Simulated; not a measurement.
Effective masses and thermopower of TlBr under load (space group Pm-3m)

Data:

```xyz
2
Lattice="4.1378 0.0000 0.0000 0.0000 4.1378 0.0000 0.0000 0.0000 4.1378" Properties=species:S:1:pos:R:3 pbc="T T T"
Tl     0.0000     0.0000     0.0000
Br     2.0689     2.0689     2.0689
```

Level of theory: r2SCAN+D4 with spin-orbit coupling, rigid bands (plane waves, PAW). Condition of this run: hydrostatic pressure -2 GPa (the target of the relaxation). Cell: cell and atoms relaxed with r2SCAN+d4, then loaded as said.

```json
{
  "band_gap": "2.01 eV",
  "electron conductivity mass (300 K, dilute)": "0.37 mₑ",
  "hole conductivity mass (300 K, dilute)": "0.67 mₑ",
  "effective density of states N_c (300 K)": "5.8e18 cm⁻³",
  "effective density of states N_v (300 K)": "3.7e19 cm⁻³",
  "density_of_states_mass_electrons": "0.38 mₑ",
  "density_of_states_mass_holes": "1.30 mₑ",
  "Seebeck coefficient, n-type 1e19 cm⁻³, 300 K": "-177 μV/K",
  "Seebeck coefficient, p-type 1e19 cm⁻³, 300 K": "349 μV/K"
}
```

Rigid bands; masses and Seebeck coefficients take one relaxation time τ for all states and one kind of carrier; polarons and phonon drag are left out. Geometry: cell and atoms relaxed with r2SCAN+D4.
